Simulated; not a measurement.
The starting structures come from a database of crystals and need not be the phases stable at ambient conditions.

By PBEsol, the system below comes out a metal.

Without scattering a metal conducts by its projected Fermi surface.

Here is the system:

```xyz
3
Lattice="2.8155 0.0000 0.0000 -1.4078 2.4383 0.0000 0.0000 0.0000 4.2309" Properties=species:S:1:pos:R:3 pbc="T T T"
Cr     1.4078     0.8128     1.0438
Cr     0.0000     1.6256     3.1871
C      0.0000     0.0000     2.1155
```

Space group of this cell: P-3m1. The cell is taken as given; by PBEsol its mean pressure is -5.2 GPa.

The current flows along the normal of the first two printed cell vectors, the (001) plane of the conventional cell. The run is non-magnetic (no spin polarisation) and without spin-orbit coupling; the value is a mean over 0.1 eV about the Fermi level.

Problem. State the ballistic conductance per area according to PBEsol run with an electronic-structure code.

Solution. 1.3 × 10¹⁵ S/m² for both spins.
